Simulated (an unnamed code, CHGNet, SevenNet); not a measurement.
## CaAlSiH (P3m1, No. 156; start mp-568177): properties by level of theory

| level (code) | lattice parameter a (Å) | c axis length (Å) |
|---|---|---|
| CHGNet 0.3.0 (CHGNet) | (withheld) | (withheld) |
| CHGNet-r²SCAN (CHGNet) | 4.134 | (withheld) |
| SevenNet-0 (SevenNet) | 4.167 | (withheld) |
| SevenNet-l3i5 (SevenNet) | 4.150 | 4.706 |
| PBEsol (unnamed code) | 4.123 | 4.551 |

Question: What belongs in the gaps?

Answer: 
- CHGNet 0.3.0 (CHGNet), lattice parameter a (Å): 4.188
- CHGNet 0.3.0 (CHGNet), c axis length (Å): 4.529
- CHGNet-r²SCAN (CHGNet), c axis length (Å): 4.665
- SevenNet-0 (SevenNet), c axis length (Å): 4.680

Caveats: the relaxation could not lower the start's symmetry, so the cell can be a saddle point above a distorted one (CHGNet 0.3.0, CHGNet-r²SCAN, SevenNet-0, SevenNet-l3i5, PBEsol). The unnamed code's density-functional and Hartree–Fock values are scalar-relativistic unless marked +SOC, with PAW data made under PBE.

A start named mp-… is a Materials Project structure, which can be a computed phase never made.

The unnamed code is a first-principles code.
